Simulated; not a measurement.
Base system: Mg$_{2}$Ge in the anti-fluorite structure (space group Fm-3m, No. 225).

```
Mg2Ge
1.0
    0.00000     3.21062     3.21062
    3.21062     0.00000     3.21062
    3.21062     3.21062     0.00000
Ge Mg
1 2
Direct
  0.00000   0.00000   0.00000
  0.25000   0.25000   0.25000
  0.75000   0.75000   0.75000
```

Cartesian axes are those of the cell as printed.

Computed with PBE/PAW, no SOC.

One thing is altered: a pure shear with ε_xy = ε_yx = -0.0069; the atoms relax in the strained cell.

### Question
How does this affect the stress?

### Answer
The stress (xx, yy, zz, yz, xz, xy; compression positive) amounts to (0.01, 0.01, 0.01, 0.00, 0.00, 0.57) GPa.

Stability against distortions was not tested.
